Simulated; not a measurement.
Base system: CoSi (space group P2_13, No. 198; a = 4.386 Å; non-magnetic).

Structures relaxed with Kohn–Sham DFT with the PBEsol functional, run with PAW and 420 eV plane waves, no spin-orbit coupling.

Base:

Simulated powder pattern, Cu Kα, λ = 1.54184 Å (kinematic, ideal powder, no thermal factors, no anomalous dispersion; the 14 strongest lines at most, above 2 %, up to 2θ = 90°):

```json
[
 {"2θ (°)": "28.79", "I/Imax (%)": "20", "hkl": "(110)"},
 {"2θ (°)": "35.45", "I/Imax (%)": "16", "hkl": "(111)"},
 {"2θ (°)": "41.17", "I/Imax (%)": "9.8", "hkl": "(200)"},
 {"2θ (°)": "46.29", "I/Imax (%)": "100", "hkl": "(210)"},
 {"2θ (°)": "51.01", "I/Imax (%)": "47", "hkl": "(211)"},
 {"2θ (°)": "63.65", "I/Imax (%)": "6.1", "hkl": "(221)"},
 {"2θ (°)": "67.54", "I/Imax (%)": "3.2", "hkl": "(301)"},
 {"2θ (°)": "71.32", "I/Imax (%)": "9.6", "hkl": "(311)"},
 {"2θ (°)": "75.02", "I/Imax (%)": "2.7", "hkl": "(222)"},
 {"2θ (°)": "78.66", "I/Imax (%)": "5.3", "hkl": "(302)"},
 {"2θ (°)": "82.25", "I/Imax (%)": "29", "hkl": "(312)"},
 {"2θ (°)": "89.35", "I/Imax (%)": "7.0", "hkl": "(400)"}
]
```

One thing is altered: every Co is replaced by Mn; the structure is relaxed again.

Problem. How do the reflections move or split?

Solution. 
Simulated powder pattern, Cu Kα, λ = 1.54184 Å (kinematic, ideal powder, no thermal factors, no anomalous dispersion; the 14 strongest lines at most, above 2 %, up to 2θ = 90°):

```tsv
2θ (°)	d (Å)	I/Imax (%)	hkl
28.23	3.161	17	(110)
34.76	2.581	16	(111)
40.35	2.235	5.6	(200)
45.36	1.999	100	(210)
49.97	1.825	51	(211)
62.31	1.490	3.3	(221)
66.10	1.414	2.4	(310)
69.77	1.348	11	(311)
73.37	1.290	2.6	(222)
76.89	1.240	6.4	(302)
80.37	1.195	28	(312)
87.23	1.118	8.2	(400)
```

The indices refer to each structure's own conventional cell; one index is shown for lines that coincide.

Other magnetic orders, which the real material may have, were not ruled out. Whether these cells are dynamically stable was not tested. Starting moments died away, wholly or in part, for the base; another magnetic solution may exist. Spin-polarised in the final run: MnSi; the other runs are not.
